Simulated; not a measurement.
**Point defects in ZnCu2SnSe4**

The parent structure is an 8-atom supercell of ZnCu$_{2}$SnSe$_{4}$ (space group I-4, No. 82; conventional cell a = 5.764 Å, c = 11.526 Å) at its relaxed geometry.

One neutral defect a cell, atoms relaxed at fixed cell.

Levels (PAW, earlier PAW set): PBE (420 eV, no spin-orbit coupling); r2SCAN (500 eV, spin-orbit coupling left out).

The base cell above is that of PBE; each level relaxes its own structures.

```json
[
 {"case": "Sn on a Cu site (antisite)", "largest displacement of a host atom from its site in the perfect cell, PBE": "1.54 Å", "largest displacement of a host atom from its site in the perfect cell, r2SCAN": "0.85 Å"},
 {"case": "Sn on a Zn site (antisite)", "largest displacement of a host atom from its site in the perfect cell, PBE": "0.65 Å", "largest displacement of a host atom from its site in the perfect cell, r2SCAN": "0.65 Å"},
 {"case": "Cu interstitial (started 2.37 Å from the nearest host atom in PBE, 2.35 Å in r2SCAN)", "largest displacement of a host atom from its site in the perfect cell, PBE": "0.29 Å", "largest displacement of a host atom from its site in the perfect cell, r2SCAN": "0.31 Å"},
 {"case": "Sn vacancy", "largest displacement of a host atom from its site in the perfect cell, PBE": "0.25 Å", "largest displacement of a host atom from its site in the perfect cell, r2SCAN": "0.20 Å"}
]
```

The two levels differ by at most about 0.69 Å, for Sn on a Cu site. There the relaxations ended in differently distorted structures (space group C2 in PBE, P1 in r2SCAN), and for Sn on a Zn site the atoms also moved differently despite the equal values. These antisite rows therefore compare different relaxed structures, not the same one at two levels. They put the cases in the same order.

The cell is small, so the values are those of an ordered compound at a high defect concentration; dilute-limit values will differ. The final runs are not spin-polarised.
